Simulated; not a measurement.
The parent structure is VO$_{2}$ in the rutile structure (space group P4_2/mnm, No. 136; a = 4.5403 Å, c = 2.8303 Å; ferromagnetic). Axes: x, y, z lie along a, b, c of the conventional cell.

Method: DFT with r2SCAN, PAW potentials and a 500 eV plane-wave cutoff, no spin-orbit coupling.

For the base:

The largest site moment is 0.89 μB and the magnetic state comes out as ferromagnetic. The pressure comes out as 0.0 GPa and the volume per atom is 9.72 Å³.

Perturbation: tensile biaxial strain of 4.64 % in the plane normal to [001], as in epitaxy on a mismatched substrate; the out-of-plane cell vector and the atoms relax.

What does the calculation give for the largest site moment, magnetic state, pressure and volume per atom after the change?

The largest site moment stays essentially unchanged (0.89 μB against 0.91 μB); the magnetic state stays ferromagnetic; the pressure (mean of the normal stresses, compression positive) goes from zero to -11.0 GPa; the volume per atom goes up by 0.71 Å³ (9.72 Å³ → 10.43 Å³).

Other magnetic orders, which the real material may have, were not ruled out. Without a gap, meshes like the base's 10×10×16 leave anisotropic stresses uncertain by several tenths of a GPa, and small strain energies with them. Whether these cells are dynamically stable was not tested. No Hubbard U is applied, and correlation can decide whether such a compound is a metal.
